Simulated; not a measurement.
Base system: SnSe in the GeS type structure (space group Pnma, No. 62; a = 11.536 Å, b = 4.121 Å, c = 4.578 Å; layered, stacked along the Cartesian x axis).

Structures relaxed with Kohn–Sham DFT with the r2SCAN+rVV10 functional, run with PAW and 500 eV plane waves, spin-orbit coupling left out.

Base:

Simulated powder pattern, Cu Kα, λ = 1.54184 Å (kinematic, ideal powder, no thermal factors, no anomalous dispersion; the 10 strongest lines at most, above 2 %, up to 2θ = 90°):

```
2θ (°)  I/Imax (%)    hkl
------  ----------  -----
24.83           28  (201)
29.16           27  (011)
30.19          100  (111)
31.01           53  (400)
37.54           36  (311)
40.16           13  (102)
43.08           18  (411)
43.94           28  (020)
49.46           26  (511)
54.75           21  (420)
```

One thing is altered: Ge takes the place of Sn on all its sites; the structure is relaxed again.

Problem. How do the reflections move or split?

Solution. 
Simulated powder pattern, Cu Kα, λ = 1.54184 Å (kinematic, ideal powder, no thermal factors, no anomalous dispersion; the 10 strongest lines at most, above 2 %, up to 2θ = 90°):

```tsv
2θ (°)	I/Imax (%)	hkl
25.45	25	(201)
30.67	11	(011)
31.76	100	(111)
32.66	44	(400)
39.54	23	(311)
47.34	11	(112)
47.90	18	(020)
49.61	12	(212)
52.19	32	(511)
59.18	16	(420)
```

The indices refer to each structure's own conventional cell; one index is shown for lines that coincide.

Stability against distortions was not tested.
